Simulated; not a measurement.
Base system: NaCl in the rock salt structure (space group Fm-3m, No. 225; a = 5.6955 Å). Axes: x, y, z lie along the cube axes.

Calculations: plane-wave PAW DFT at the PBE level (unnamed code 420 eV), without spin-orbit coupling.

Free-standing slabs (2 atom(s) a layer) normal to the z axis with 15 Å of vacuum; in-plane cell held at bulk.

One change was made to it. Results:

| quantity | base | after |
|---|---|---|
| gap character | – | direct at Γ |
| shortest interatomic distance | 284.8 pm | 279.0 pm |
| band gap | 5.00 eV | 4.97 eV |

Problem. Which change produced these results?
A. 2 layers
B. 4 layers
C. 1 layer

Solution. B, 4 layers. For comparison, the shortest interatomic distance in the other runs: 1 layer gives 284.8 pm; 2 layers gives 280.3 pm.

Gaps are Kohn–Sham eigenvalue differences; semilocal functionals usually give less than the measured gap. No phonon test of stability was made. k-point labels follow each cell's own Brillouin zone.
